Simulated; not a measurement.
Bond-angle distributions (per cent of the angles at each element, bins of 10°) of a relaxed model of amorphous In₃₈O₅₇H at 6.26 g/cm³. Method: PBE, scalar-relativistic without spin-orbit coupling (plane waves to 420 eV, PAW). The usual formal charges leave 1 electrons over, so the level spacing at the Fermi energy parts defect or band states and needn't be the band gap.

It comes from a first-principles melt-quench run, relaxed afterwards. It is a model cell: composition and starting density were chosen by hand, and all elements were melted together. No dispersion term was used. Its density started from a set value of 6.26 and ended at 6.26 g/cm³. The quench (nominally 200 K/ps over its main leg) was far faster than any real one, so the model tends to hold more defects than a real film. A cell of this size samples the disorder only roughly. The volume was held where the preparation left it, at a PBE pressure of -0.5 GPa (tension). Stress components on the final sampling reach 0.7 GPa.

Neighbours within In-In 3.12 Å, In-O 2.70 Å, In-H 2.08 Å, O-O 1.58 Å, O-H 1.16 Å, H-H 0.90 Å count as bonded. Two cations that share two anions don't count as bonded, nor two that share one unless they lie closer than In-In 3.04 Å.

```
angle (°)  at In  at O
---------  -----  ----
50-60          0     0
60-70          1     0
70-80         14     0
80-90         25     5
90-100        18    28
100-110       12    24
110-120        5    16
120-130        6    12
130-140        4     9
140-150        2     5
150-160        5     0
160-170        5     0
170-180        3     0
```

They go with these counts of neighbours within the cut-offs, cation contacts included: In mean 5.3, most often 5; O mean 3.6, most often 4.
